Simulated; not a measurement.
# Pb(Se,Te): Pb4SeTe3

A 16-atom cell of Pb(Se,Te) started in the rock salt structure, site fractions Se 0.250, Te 0.750, short-range order -0.11 in the first shell of the mixed sites (0 is random, a negative value favours unlike neighbours), space group Cmmm at the end, an ordered arrangement that its symmetry holds.

The mixing enthalpy is taken against the end members in the rock salt type, relaxed in the same cell and mesh.

These are PBE (plane waves to 420 eV, PAW) values and carry that method's errors. Scalar-relativistic, without spin–orbit coupling; with elements this heavy it can move edges by tenths of an eV. Its k-point mesh 4×4×4, Fermi–Dirac width 0.01 eV.

* **volume per atom**: 34.08 Å³
* **Pb–Te bonds**: 3.267 Å on average, from 3.243 to 3.316 (36)
* **Pb–Se bonds**: 3.171 Å on average, from 3.168 to 3.173 (12)
* **mixing enthalpy per site of the mixed sublattice**: 22 meV
* **departure of the mean lattice parameter from Vegard's line**: under 0.15 %, inside the noise of the relaxations
* **PBE gap over the mesh and listed points off it**: 0.53 eV

```
CELL_PARAMETERS angstrom
     -0.00014     6.48434     6.48402
      6.48434    -0.00014     6.48402
      6.48420     6.48420     0.00000
ATOMIC_POSITIONS crystal
  Pb 0.00000 0.00000 0.01073
  Pb 0.00000 0.00000 0.48927
  Pb 0.99426 0.49426 0.00574
  Pb 0.00574 0.50574 0.49426
  Pb 0.49426 0.99426 0.00574
  Pb 0.50574 0.00574 0.49426
  Pb 0.50000 0.50000 0.01073
  Pb 0.50000 0.50000 0.48927
  Te 0.25000 0.25000 0.25000
  Te 0.25000 0.25000 0.75000
  Se 0.25000 0.75000 0.25000
  Te 0.25000 0.75000 0.75000
  Se 0.75000 0.25000 0.25000
  Te 0.75000 0.25000 0.75000
  Te 0.75000 0.75000 0.25000
  Te 0.75000 0.75000 0.75000
```
